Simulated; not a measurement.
Consider a 20-atom cell of (Si,Ge)2N2O started in the sinoite (Si2N2O type) structure, site fractions Si 0.750, Ge 0.250, short-range order -0.14 in the first shell of the mixed sites (0 is random, a negative value favours unlike neighbours), space group P1 at the end. Its start:

```xyz
20
Lattice="-0.0003 -5.6069 0.0012 -4.5354 2.8043 -4.9598 4.5401 2.8047 -4.9639" Properties=species:S:1:pos:R:3 pbc="T T T"
Si     1.6294     0.8430    -3.6577
Si    -2.9720    -1.9783    -3.5789
Si     2.9412     1.9496    -6.0788
Ge    -1.6215    -0.8496    -6.1088
Ge    -1.6016     0.8674    -3.5959
Si     2.9229    -1.9600    -3.6336
Si    -2.9760     1.9688    -6.1205
Si     1.6382    -0.8336    -6.0827
N     -2.6128     3.4643    -6.9254
N      1.9937     0.6980    -6.8543
N     -1.9995    -0.7545    -4.3290
N      2.5948     2.1009    -4.3793
N      2.6210     3.5146    -6.7705
N     -2.0225     0.7487    -6.9081
N      2.0060    -0.6914    -4.3985
N     -2.6202     2.1449    -4.4241
O     -0.0150     1.2022    -8.7662
O      0.0790     1.2793    -3.9613
O      0.0829    -1.2469    -6.3850
O     -0.0210    -1.2313    -1.3746
```

Levels used, each named beside its values: PBE (plane waves to 420 eV, PAW); PBE with spin-orbit coupling (plane waves to 420 eV, PAW); HSE06 (plane waves to 420 eV, PAW). Geometries and values that name no level are of the first. Values not marked SOC have no spin–orbit coupling; PBE gaps are too small against experiment. Its k-point mesh 5×4×4, Fermi–Dirac width 0.01 eV. HSE06 ran on meshes of its own (3×3×3); its edges and gaps are taken over the mesh and over extra points off it, mostly where PBE has its edges.

Task: Predict the alloy's volume, bond lengths and gap.

Result: 
| Item | Result |
|---|---|
| volume per atom | 12.67 Å³ |
| N–Si bonds | 1.743 Å on average, from 1.728 to 1.758 (18) |
| O–Si bonds | 1.640 Å on average, from 1.635 to 1.644 (6) |
| Ge–N bonds | 1.834 Å on average, from 1.825 to 1.846 (6) |
| Ge–O bonds | 1.777 Å on average, from 1.776 to 1.778 (2) |
| PBE gap over the mesh and listed points off it | 4.11 eV |
| HSE06 gap (3×3×3 mesh) | 5.69 eV |
| PBE+SOC gap over the mesh and listed points off it | 4.11 eV |
